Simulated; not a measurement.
Take AlN in the wurtzite structure (space group P6_3mc, No. 186) as the base.

```yaml
crystal:
  lattice:
    - [3.11381, 0.00000, 0.00000]
    - [-1.55691, 2.69664, 0.00000]
    - [0.00000, 0.00000, 4.98335]
  atoms:
    - { symbol: Al, position: [0.33333, 0.66667, 0.00000] }
    - { symbol: Al, position: [0.66667, 0.33333, 0.50000] }
    - { symbol: N, position: [0.33333, 0.66667, 0.38200] }
    - { symbol: N, position: [0.66667, 0.33333, 0.88200] }
```

Cartesian axes are those of the cell as printed.

All numbers come from PBEsol, PAW, 420 eV (without spin-orbit coupling).

It is then changed as follows: the cell is compressed by 1.80 % along x with no lateral relaxation; the atoms relax in the strained cell.

### Question
Predict the stress tensor and what it implies for the stiffness.

### Answer
Stress of the strained cell less that of the base (GPa, compression positive):
```
   7.11    0.00    0.00
   0.00    2.54    0.00
   0.00    0.00    1.98
```

Then −Δσ_ii/ε with ε = -0.0180 gives secant stiffness values (nonlinear terms included at this strain): C11 ≈ 395 GPa, C12 ≈ 141 GPa and C13 ≈ 110 GPa.

As a check, the harmonic strain energy −½ V₀ Δσ:ε is 4.2 meV/atom; the computed energy rise is 4.1 meV/atom.

No phonon test of stability was made.
